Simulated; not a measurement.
Consider the surface energy of the Au(111) slab, the mean of its two faces. Reaction: 10 Au (fcc) → cell A.

A: a slab of Au (fcc, Fm-3m) cut along (111), 10 atoms, hexagonal cell of 2.94 Å (7.5 Å²), symmetry P-3m1, 21.6 Å thick under 16 Å of vacuum, in-plane vectors held at the crystal's; planes from bottom to top: Au × 10; all atoms within 0.5 Å of the crystal's sites, so no reconstruction; spin state with PBE: run without spin.

Setting: static, neutral cells (PAW) whose structures rest at the PBE level. The program runs with its default PAW set. Other levels take these structures. The lattices are those relaxed with PBE, so at other levels the solids can be strained, which can widen or narrow the spread. A dispersion term was computed only beside PBE (D3(BJ)) and r2SCAN (D4) and is taken off, so no level here includes one. The runs are scalar-relativistic, without spin-orbit coupling.

Measured surface energy, not of this face alone: 1.50 J/m² (liquid surface tension extrapolated to 0 K by a phenomenological method; average over faces; as tabulated in Patra and co-workers, 2017, arXiv:1702.08515). It is no value for one ideal face, so it sets the scale and ranks no level.

Task: What do the levels (PBE, LDA, PBEsol, RPBE, r2SCAN) give beside the measured value?

Result: 
| Level | computed (J/m²) | computed less measured |
|---|---|---|
| PBE | 0.73 | -0.77 |
| LDA | 1.22 | -0.28 |
| PBEsol | 1.05 | -0.45 |
| RPBE | 0.50 | -1.00 |
| r2SCAN | 0.91 | -0.59 |

The levels span 0.72 J/m², from RPBE (0.50) to LDA (1.22).
